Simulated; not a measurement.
Cell and atoms of zinc-blende BP, P on a B site: The frame is taken from a snapshot of dynamics held at 500 K (mean kinetic temperature of the stretch 466 K), run with the CHGNet potential and a short-range wall. The name is that of the starting crystal, which the dynamics can distort; the cell is held at a set size, which can lie a per cent or two off the relaxed lattice, and any defect was built in by hand and is neutral. The stretch lasted under a few ps.

```xyz
64
Lattice="9.2237 0.0000 0.0000 0.0000 9.2237 0.0000 0.0000 0.0000 9.2237" Properties=species:S:1:pos:R:3 pbc="T T T"
B      0.0657     0.1420     0.0811
P      1.1306     1.0319     3.6163
B      0.0815     2.2205     2.3229
P      1.3366     3.4088     1.2000
B      2.3608     9.2151     2.2323
P      3.4186     1.2161     1.0122
B      2.3252     2.3644     0.0044
P      3.5311     3.3496     3.4252
B      9.1745     9.1071     4.6523
P      1.1269     1.0796     8.0506
B      9.2080     2.2730     6.9072
P      1.0798     3.4409     5.7318
B      2.3822     9.0831     6.9594
P      3.2075     1.1068     5.7226
B      2.1787     2.2741     4.4732
P      3.3919     3.4161     8.1199
B      0.1068     4.6337     0.0950
P      1.1205     5.7943     3.4460
B      9.1998     6.9266     2.3047
P      1.0936     8.1648     1.2535
B      2.4083     4.4960     2.3152
P      3.2723     5.7306     1.1381
B      2.0919     6.9603     0.1441
P      3.5181     8.0711     3.3163
B      0.0508     4.5940     4.6145
P      1.2435     5.8076     8.0785
B      0.0819     6.8773     6.8873
P      1.1626     8.0212     5.6810
B      2.3124     4.4634     6.8951
P      3.4077     5.6882     5.5657
B      2.3708     7.0421     4.5175
P      3.2944     8.0171     8.0710
B      4.4495     9.0883     0.1608
P      5.9303     1.1134     3.4083
B      4.7277     2.1931     2.3135
P      5.7678     3.5257     1.2337
B      7.0849     9.2055     2.2793
P      8.1509     1.3163     1.2017
B      6.9423     2.3474     9.2110
P      8.1111     3.4889     3.4655
B      4.6223     0.0939     4.4438
P      5.8506     1.0383     8.2458
P      4.7380     2.0920     6.8560
P      5.9016     3.6827     5.6559
B      6.8974     9.1894     6.9481
P      8.0175     1.3012     5.7924
B      6.8804     2.3507     4.5917
P      8.0808     3.5308     8.0162
B      4.6232     4.5879     9.2030
P      5.7440     5.7971     3.6231
B      4.6734     6.8477     2.2473
P      5.7322     8.0510     1.0839
B      6.9366     4.6514     2.3782
P      8.0186     5.6852     1.2073
B      6.8177     6.9904     9.1726
P      8.0885     8.0870     3.5880
B      4.6378     4.5319     4.6580
P      5.8369     5.7097     8.0450
B      4.5144     6.9370     6.7281
P      5.6555     8.0882     5.8125
B      7.0826     4.7900     6.9311
P      7.9147     6.1624     5.7732
B      6.8842     7.0724     4.6016
P      8.1574     7.9205     8.1052
```

Method: PBE, scalar-relativistic without spin-orbit coupling (plane waves to 420 eV, PAW). Sampling: a 2×2×2 Γ-centred mesh; Fermi-Dirac width 0.02 eV; no spin polarisation.

Problem. What static pressure (without the ions' kinetic part) does the frame have on this sampling and cutoff?

Solution. -24.3 kbar

Problem. Give the DFT forces beside those of the CHGNet potential, and the mean absolute difference of the components.

Solution. 
```
atom     Fx     Fy     Fz  Fx CHGNet  Fy CHGNet  Fz CHGNet
----  -----  -----  -----  ---------  ---------  ---------
B1    -1.29  -1.69  -0.17      -0.48      -0.59      -0.01
P2    -0.44  -0.33  -3.50      -0.17      -0.14      -1.62
B3     0.70   1.68   1.36       0.42       0.66       0.57
P4    -3.01   0.34   0.27      -1.51       0.21       0.00
B5    -0.46   0.78   1.08      -0.14       0.28       0.38
P6     0.94  -1.24   3.12       0.58      -0.52       1.43
B7    -0.72  -1.70  -1.34      -0.51      -0.77      -0.52
P8     0.12  -0.11   0.47       0.05       0.05       0.12
B9     0.65   2.47   1.40       0.28       0.97       0.92
P10    0.90   1.26  -0.21       0.52       0.56      -0.03
B11    0.25   0.80   0.36       0.05       0.50       0.26
P12    0.75  -0.28   0.43       0.42      -0.09       0.07
B13   -3.24   2.27  -1.68      -1.65       1.06      -0.80
P14    1.45  -1.35  -1.95       0.56      -0.29      -0.81
B15    1.04   1.36   2.29       0.59       0.48       1.16
P16    1.44   1.33  -0.60       0.83       0.58      -0.44
B17   -0.63  -0.51  -0.89      -0.28      -0.30      -0.27
P18    1.13  -0.69  -0.10       0.39      -0.25       0.00
B19   -0.64  -0.21   0.76      -0.31      -0.19       0.27
P20   -0.52  -0.29  -0.69      -0.24      -0.16      -0.35
B21   -0.71   1.21   0.82      -0.26       0.35       0.51
P22    3.11   0.37  -0.06       1.18       0.26      -0.06
B23    1.66  -0.13  -1.52       0.66      -0.10      -0.58
P24    0.46   0.61   0.40       0.04       0.36       0.28
B25   -1.27   1.64  -0.27      -0.46       0.57      -0.03
P26   -1.64  -1.88  -0.17      -0.55      -0.59      -0.12
B27   -0.04   0.82   0.25       0.12       0.53       0.20
P28    0.59   0.27   1.85       0.21      -0.13       0.55
B29    0.00   1.73  -0.46      -0.15       0.74      -0.31
P30   -0.07   0.78   2.44      -0.05       0.25       0.99
B31   -0.77  -1.92  -0.55      -0.16      -0.59      -0.13
P32    2.94  -1.74   1.71       1.45      -1.00       1.05
B33    0.67   0.97  -2.62       0.14       0.37      -1.48
P34   -1.49   0.35   0.20      -0.58       0.21       0.10
B35   -0.81   0.92  -0.91      -0.27       0.23      -0.34
P36    0.00  -0.86  -0.82       0.05      -0.37      -0.45
B37   -0.99   0.31  -0.06      -0.55       0.13       0.03
P38   -0.88  -2.25  -1.40      -0.39      -0.95      -0.57
B39   -0.11   1.05   0.73       0.06       0.42       0.23
P40    0.27  -0.42  -0.07       0.06      -0.23       0.07
B41   -0.47  -1.15   1.61      -0.02      -0.60       0.51
P42    0.66  -1.83   1.06       0.24      -0.79       0.41
P43   -0.88   2.33  -0.21      -0.20       1.00      -0.33
P44    1.38  -1.31   1.29       0.58      -0.85       0.94
B45    0.66  -0.02   0.17       0.15      -0.01       0.22
P46   -0.33  -2.94  -0.08      -0.17      -1.11      -0.23
B47    1.08   0.46  -0.27       0.55       0.01      -0.14
P48    1.39  -0.63   1.14       0.52      -0.11       0.54
B49   -0.54   0.36   0.10      -0.16       0.19       0.01
P50    0.59  -0.41  -2.62       0.13       0.14      -0.99
B51   -0.98  -0.01   0.47      -0.27      -0.07       0.04
P52    0.82   0.00   2.01       0.24       0.01       1.16
B53   -0.57  -0.39   0.65      -0.20      -0.13       0.26
P54    0.81   2.13  -0.79       0.50       0.85      -0.45
B55    1.43  -2.04   0.02       0.57      -1.05      -0.24
P56   -0.42  -0.56  -3.52      -0.23      -0.14      -1.84
B57   -1.30   1.06  -1.74      -0.73       0.58      -0.97
P58   -2.24   1.32   0.03      -0.86       0.64       0.26
B59   -0.46  -1.88   2.29      -0.33      -0.63       0.95
P60    0.69   2.18  -1.71       0.33       0.93      -0.77
B61   -1.26  -0.51  -1.00      -0.55      -0.38      -0.46
P62    3.19  -5.19   0.99       1.47      -2.16       0.91
B63   -2.24   0.23   0.24      -1.36       0.12      -0.06
P64   -0.34   3.08  -0.02      -0.12       1.03       0.00
```
(forces in eV/Å)
Mean absolute difference 0.597 eV/Å against an r.m.s. DFT component of 1.36 eV/Å.
